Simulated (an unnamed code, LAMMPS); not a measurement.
## Ladder of methods for the bulk modulus of cubic perovskite LaAlO₃ (cubic high-temperature phase)

Reference value: 215 ± 4 GPa (measured, room temperature, no zero-point or thermal correction, cubic phase above 14 GPa, extrapolated to zero pressure; as tabulated in Guennou et al. (2011), arXiv:1105.1276).

| level (code) | value (GPa) | cell (Å³/atom) | difference (%) |
|---|---|---|---|
| ionic model bush1994 (shell model, LAMMPS) | 292 | 11.17 | +36 |
| ionic model grimes1999 (shell model, LAMMPS) | 289 | 11.17 | +34 |
| LDA (unnamed code) | 223 | 10.45 | +3.7 |
| PBE (unnamed code) | 192 | 11.08 | -10.7 |
| PBE+SOC (unnamed code) | 192 | 11.08 | -10.7 |
| PBEsol (unnamed code) | 208 | 10.73 | -3.3 |
| PBEsol+SOC (unnamed code) | 208 | 10.73 | -3.3 |
| r²SCAN (unnamed code) | 212 | 10.86 | -1.4 |
| r²SCAN+SOC (unnamed code) | 212 | 10.86 | -1.4 |
| HSE06 (unnamed code) | 213 | 10.77 | -0.9 |
| PBE0 (unnamed code) | 213 | 10.78 | -0.9 |

The reference is not for a static lattice or low temperature, so close values are not ranked against it. Off by more than 20 %, or 28 % on the side where a correction would as a rule narrow the miss (bounds picked here): ionic model bush1994 (+36 %), ionic model grimes1999 (+34 %).

The measured value isn't corrected to a static lattice, so vibrations enter the comparison. A static lattice is as a rule stiffer than a warm one, by over a tenth in soft solids.  Ionic model bush1994, ionic model grimes1999, LDA, PBE, PBE+SOC, PBEsol, PBEsol+SOC, r²SCAN, r²SCAN+SOC, HSE06, PBE0: the relaxation could not lower the start's symmetry, so the cell can be a saddle point above a distorted one. Each level is taken at its own relaxed cell. Cutoffs and k meshes differ between the levels. The unnamed code's density-functional and Hartree–Fock values are scalar-relativistic unless marked +SOC, with PAW data made under PBE.

Empirical potentials (ionic model bush1994, ionic model grimes1999) are fitted to chosen data: where that held the value shown, agreement is built in, and what lay outside the fit can be far off.

Differences are worked out from the printed values.

The unnamed code is an electronic-structure program.
